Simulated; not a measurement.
Starting geometry of a relaxation of a model of amorphous Al$_{32}$O$_{42}$, as a machine-learned potential (CHGNet) left it. It is a model cell: composition and starting density were chosen by hand, and all elements were melted together. Formal charges leave 12 electrons over.

```
CELL_PARAMETERS angstrom
      9.51052     0.00000     0.00000
      0.00000     9.51052     0.00000
      0.00000     0.00000     9.51052
ATOMIC_POSITIONS crystal
  Al 0.75507 0.76071 0.92571
  Al 0.42817 0.20682 0.80637
  Al 0.28221 0.52915 0.00399
  Al 0.80065 0.11388 0.33559
  Al 0.53730 0.31833 0.13113
  Al 0.28739 0.30843 0.26527
  Al 0.50818 0.57737 0.76053
  Al 0.75120 0.39516 0.85263
  Al 0.07451 0.80439 0.80472
  Al 0.27542 0.83410 0.10169
  Al 0.85222 0.33264 0.11444
  Al 0.64929 0.87739 0.63426
  Al 0.90127 0.12379 0.72042
  Al 0.75059 0.40002 0.56269
  Al 0.33761 0.80965 0.51242
  Al 0.67888 0.56926 0.09978
  Al 0.13771 0.20878 0.96330
  Al 0.22642 0.07374 0.63491
  Al 0.11752 0.71322 0.29319
  Al 0.13234 0.06142 0.30359
  Al 0.90320 0.86864 0.49488
  Al 0.47638 0.57460 0.42839
  Al 0.54333 0.01804 0.99898
  Al 0.02144 0.30903 0.49946
  Al 0.06528 0.60318 0.59634
  Al 0.57135 0.84766 0.26349
  Al 0.78955 0.63146 0.39014
  Al 0.98641 0.51140 0.92347
  Al 0.88222 0.00758 0.01782
  Al 0.32172 0.37986 0.59216
  Al 0.36867 0.83964 0.82391
  Al 0.45935 0.08480 0.43528
  O  0.95463 0.01201 0.37995
  O  0.44935 0.90594 0.12197
  O  0.62391 0.76354 0.78182
  O  0.43741 0.74513 0.35225
  O  0.63572 0.01425 0.33844
  O  0.14473 0.40161 0.95705
  O  0.83667 0.26389 0.44409
  O  0.38532 0.19222 0.59581
  O  0.92358 0.85080 0.90698
  O  0.50729 0.20026 0.98270
  O  0.25127 0.88114 0.67868
  O  0.38589 0.65311 0.89150
  O  0.13712 0.24896 0.36671
  O  0.69024 0.70752 0.23534
  O  0.24548 0.15587 0.81784
  O  0.22188 0.65420 0.13876
  O  0.97461 0.12266 0.89695
  O  0.84466 0.13924 0.15477
  O  0.90673 0.51203 0.52143
  O  0.70623 0.93485 0.02014
  O  0.40417 0.40139 0.76160
  O  0.36726 0.40992 0.12103
  O  0.14130 0.42385 0.59625
  O  0.09300 0.61539 0.79884
  O  0.42982 0.64629 0.59995
  O  0.15476 0.88808 0.22873
  O  0.47465 0.99620 0.82692
  O  0.19240 0.68662 0.46346
  O  0.99729 0.78365 0.63076
  O  0.44146 0.20047 0.28584
  O  0.64974 0.50513 0.43389
  O  0.66723 0.49217 0.71142
  O  0.35964 0.43068 0.41570
  O  0.73432 0.77756 0.50057
  O  0.49158 0.93072 0.55133
  O  0.80120 0.27764 0.70934
  O  0.18952 0.15753 0.13641
  O  0.05386 0.15109 0.61383
  O  0.94455 0.73172 0.35133
  O  0.21376 0.86373 0.93108
  O  0.80177 0.99064 0.63583
  O  0.26774 0.00847 0.44397
```

Computed with PBE, scalar-relativistic without spin-orbit coupling (plane waves to 420 eV, PAW). Sampling: one k-point at (1/4, 1/4, 1/4); Fermi-Dirac width 0.1 eV; no spin polarisation. The cell may change its volume, not its shape.

Bonds are counted up to Al-Al 2.66 Å, Al-O 2.38 Å, O-O 1.58 Å. Two cations that share two anions don't count as bonded, nor two that share one unless they lie closer than Al-Al 2.59 Å.

Q: What does the relaxation do?

A: The energy falls by 31 meV/atom in 23 steps, and the largest force component goes from 1.08 to 0.018 eV/Å. The calculation finished and met its thresholds. The volume changes by -0.4 %, to 856.7 Å³ (the energy change holds a step of up to some meV/atom where a fresh plane-wave basis is taken at the new cell). Stress components of up to 1.9 GPa stay. Mean coordination at one set of cut-offs (metal atoms count anions alone where O, N, F or Cl are present): Al 4.06 to 4.12, O 3.10 to 3.14.

Q: How do the atoms move (Å, apart from the cell's own change and a common shift)?

A: 
```json
[
 {"atom": "Al28", "dx": "0.63", "dy": "-0.54", "dz": "-1.07"},
 {"atom": "O50", "dx": "0.75", "dy": "-0.54", "dz": "0.14"},
 {"atom": "Al11", "dx": "-0.46", "dy": "0.22", "dz": "0.32"},
 {"atom": "Al20", "dx": "-0.40", "dy": "0.07", "dz": "-0.22"},
 {"atom": "O68", "dx": "-0.38", "dy": "-0.11", "dz": "0.15"},
 {"atom": "Al8", "dx": "0.38", "dy": "0.08", "dz": "0.11"},
 {"atom": "O56", "dx": "0.27", "dy": "0.09", "dz": "-0.21"},
 {"atom": "O64", "dx": "0.21", "dy": "0.18", "dz": "0.21"},
 {"atom": "O35", "dx": "-0.28", "dy": "0.11", "dz": "0.00"},
 {"atom": "O52", "dx": "0.06", "dy": "0.19", "dz": "-0.22"},
 {"atom": "Al16", "dx": "0.23", "dy": "0.10", "dz": "-0.10"},
 {"atom": "O53", "dx": "0.24", "dy": "-0.09", "dz": "-0.04"},
 {"atom": "O33", "dx": "-0.10", "dy": "0.01", "dz": "0.24"},
 {"atom": "O55", "dx": "0.00", "dy": "-0.06", "dz": "0.23"},
 {"atom": "Al27", "dx": "-0.08", "dy": "-0.12", "dz": "-0.17"},
 {"atom": "O73", "dx": "-0.10", "dy": "-0.11", "dz": "0.16"},
 {"atom": "Al1", "dx": "-0.08", "dy": "0.15", "dz": "-0.12"},
 {"atom": "O39", "dx": "-0.10", "dy": "-0.05", "dz": "0.17"},
 {"atom": "O44", "dx": "0.12", "dy": "-0.10", "dz": "0.13"},
 {"atom": "O38", "dx": "0.19", "dy": "-0.03", "dz": "-0.06"},
 {"atom": "O54", "dx": "0.03", "dy": "0.07", "dz": "0.18"},
 {"atom": "O45", "dx": "-0.16", "dy": "0.09", "dz": "-0.06"},
 {"atom": "Al25", "dx": "0.01", "dy": "0.13", "dz": "-0.12"},
 {"atom": "Al5", "dx": "0.01", "dy": "-0.01", "dz": "0.17"},
 {"atom": "Al13", "dx": "-0.15", "dy": "0.04", "dz": "-0.07"},
 {"atom": "Al31", "dx": "0.16", "dy": "-0.03", "dz": "-0.02"},
 {"atom": "O51", "dx": "0.10", "dy": "-0.11", "dz": "-0.01"},
 {"atom": "Al14", "dx": "-0.02", "dy": "0.04", "dz": "0.14"},
 {"atom": "O41", "dx": "0.10", "dy": "-0.08", "dz": "0.07"},
 {"atom": "O63", "dx": "-0.07", "dy": "-0.05", "dz": "0.12"},
 {"atom": "Al3", "dx": "0.05", "dy": "0.01", "dz": "0.13"},
 {"atom": "Al29", "dx": "0.10", "dy": "-0.02", "dz": "-0.09"},
 {"atom": "Al4", "dx": "0.00", "dy": "0.06", "dz": "-0.12"},
 {"atom": "Al15", "dx": "-0.10", "dy": "0.08", "dz": "-0.05"},
 {"atom": "Al12", "dx": "-0.07", "dy": "-0.06", "dz": "-0.09"},
 {"atom": "O57", "dx": "-0.06", "dy": "-0.08", "dz": "0.07"},
 {"atom": "O46", "dx": "-0.11", "dy": "0.00", "dz": "-0.07"},
 {"atom": "O66", "dx": "-0.06", "dy": "-0.10", "dz": "-0.04"},
 {"atom": "O59", "dx": "-0.01", "dy": "0.11", "dz": "0.06"},
 {"atom": "Al19", "dx": "-0.08", "dy": "0.08", "dz": "-0.05"},
 {"atom": "O72", "dx": "0.12", "dy": "0.00", "dz": "-0.01"},
 {"atom": "Al21", "dx": "-0.10", "dy": "-0.04", "dz": "0.03"},
 {"atom": "Al9", "dx": "0.11", "dy": "0.02", "dz": "-0.02"},
 {"atom": "O42", "dx": "0.00", "dy": "0.09", "dz": "0.07"},
 {"atom": "Al32", "dx": "-0.12", "dy": "0.00", "dz": "-0.01"},
 {"atom": "O58", "dx": "-0.08", "dy": "0.06", "dz": "-0.05"},
 {"atom": "Al23", "dx": "0.00", "dy": "0.09", "dz": "0.06"},
 {"atom": "O48", "dx": "-0.10", "dy": "0.03", "dz": "-0.01"},
 {"atom": "O71", "dx": "-0.06", "dy": "-0.08", "dz": "-0.02"},
 {"atom": "Al24", "dx": "-0.09", "dy": "0.02", "dz": "0.03"},
 {"atom": "O65", "dx": "-0.09", "dy": "0.01", "dz": "0.04"},
 {"atom": "O69", "dx": "0.06", "dy": "0.07", "dz": "-0.02"},
 {"atom": "O70", "dx": "-0.07", "dy": "0.04", "dz": "0.05"},
 {"atom": "O60", "dx": "-0.04", "dy": "0.02", "dz": "-0.07"},
 {"atom": "Al6", "dx": "-0.07", "dy": "-0.05", "dz": "0.01"},
 {"atom": "Al26", "dx": "-0.02", "dy": "0.00", "dz": "0.08"},
 {"atom": "Al22", "dx": "-0.07", "dy": "0.00", "dz": "0.05"},
 {"atom": "Al7", "dx": "0.06", "dy": "-0.04", "dz": "0.03"},
 {"atom": "O49", "dx": "-0.02", "dy": "0.04", "dz": "-0.06"},
 {"atom": "Al30", "dx": "0.04", "dy": "0.00", "dz": "0.05"},
 {"atom": "O74", "dx": "-0.06", "dy": "-0.01", "dz": "-0.02"},
 {"atom": "Al2", "dx": "0.00", "dy": "-0.04", "dz": "0.05"},
 {"atom": "O61", "dx": "-0.02", "dy": "0.06", "dz": "0.02"},
 {"atom": "Al18", "dx": "-0.05", "dy": "0.02", "dz": "-0.03"},
 {"atom": "O62", "dx": "0.00", "dy": "0.04", "dz": "0.04"},
 {"atom": "O67", "dx": "-0.04", "dy": "0.03", "dz": "-0.04"},
 {"atom": "O37", "dx": "-0.01", "dy": "0.01", "dz": "-0.06"},
 {"atom": "O34", "dx": "0.04", "dy": "-0.02", "dz": "-0.02"},
 {"atom": "Al10", "dx": "-0.01", "dy": "0.04", "dz": "0.02"},
 {"atom": "O36", "dx": "-0.04", "dy": "0.00", "dz": "0.02"},
 {"atom": "O47", "dx": "-0.01", "dy": "0.02", "dz": "-0.03"},
 {"atom": "Al17", "dx": "0.02", "dy": "-0.02", "dz": "-0.02"},
 {"atom": "O40", "dx": "-0.03", "dy": "-0.01", "dz": "-0.02"},
 {"atom": "O43", "dx": "0.01", "dy": "0.00", "dz": "0.02"}
]
```
